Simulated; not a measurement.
Point defect Mg interstitial in metastable polar orthorhombic ZrO2

Computed with PBE, PAW (plane waves to 420 eV). Cell: 96 sites, 2×2×2; final energies on a 2×2×2 shifted mesh. Site at the start: void with 2O nearest, no. 1. Energies of charged states are corrected for periodic images (point charge plus alignment at distant sites). Dielectric constants: PBE linear response of the host. Finite-size and sampling errors can reach tenths of an eV here.  Spin–orbit coupling is left out. Each state is the lowest found from its start.

Formation energies E_f are given with the Fermi level at the valence-band maximum. Chemical conditions: O-rich (Δμ(Mg) = -5.37 eV, bounded by rock-salt MgO; only phases computed here count, gases as isolated molecules at 0 K); Zr-rich (Δμ(Mg) = -0.27 eV, bounded by rock-salt MgO; only phases computed here count, gases as isolated molecules at 0 K). Reference phases: Mg: hcp Mg.

The name describes the start; the neighbours show where the atoms ended.

Charges from +2 to 0 were run; one beyond them could lie lower near a band edge.

```csv
charge,moment (μB),point group,largest move off a lattice site (Å),neighbours of the last Mg atom of the defect at the end (Å),image correction with alignment (eV),"E_f, O-rich (eV)","E_f, Zr-rich (eV)"
+2,not spin-polarised,C1,0.60,"O 1.91, O 2.01, O 2.01, O 2.05, O 2.06, O 2.09",0.47,1.93,-3.16
+1,1.0,C1,0.60,"O 1.92, O 1.98, O 2.01, O 2.05, O 2.09, O 2.13",0.20,5.50,0.40
0,not spin-polarised,C1,0.64,"O 1.94, O 1.95, O 2.02, O 2.02, O 2.11, O 2.14",0.00,8.95,3.86
```

Point groups are those of the whole cell at tolerances of 0.03 and 0.1 Å ("near" where only the looser one holds); none is given for unsettled states.

Transition levels above the valence-band maximum: ε(+2/+1) = 3.57 eV; ε(+1/0) = 3.46 eV. On the lower envelope of the bound states, inside the gap: (+2/0) at 3.51 eV; the others aren't thermodynamic.

Flagged in the runs: a host whose relaxation on this sampling wasn't shown to rest.
